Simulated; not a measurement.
GaP under load (space group R3m), the program with r2SCAN with spin-orbit coupling, rigid bands. Condition of this run: uniaxial stress along [111] of 1 GPa (compression positive) (the target of the relaxation). Band gap 1.79 eV, N_c = 3.95e19 cm⁻³ and N_v = 1.23e19 cm⁻³ at 300 K, direction-averaged conductivity masses of 0.340 mₑ (electrons) and 0.432 mₑ (holes). Under this load holes are much lighter along [111] than across it. Take k_BT = 0.02585 eV.

Q: A film of it is 5 nm thick. Estimate the confinement energies in an infinite well.

A: ħ²π²/(2m t²) = 0.376 eV·nm²/(m/mₑ × t²) gives 44.2 meV for electrons and 34.8 meV for holes, so the gap would widen to about 1.87 eV. Finite barriers and nonparabolic bands lower this, and with several valleys or bands the heaviest mass along the normal sets the lowest level, not this average.

Q: What thermal injection velocity √(2k_BT/πm) limits a ballistic channel?

A: 9.23e6 cm/s for electrons and 8.19e6 cm/s for holes, a ratio of √(m_h/m_e) = 1.13, for dilute carriers and the averaged masses. For a channel along [111] the lighter holes would be faster than this.

Q: Find the intrinsic carrier density and the intrinsic Fermi level.

A: n_i = √(N_c N_v) exp(−E_g/2k_BT) = 2.20e19 × exp(−34.62) = 2.0e4 cm⁻³. The level lies (k_BT/2) ln(N_v/N_c) = -15 meV from mid-gap (positive towards the conduction band). Each 0.1 eV added to the gap lowers n_i by a factor of 6.9.

Rigid bands with the computed gap; masses take one relaxation time for all states.
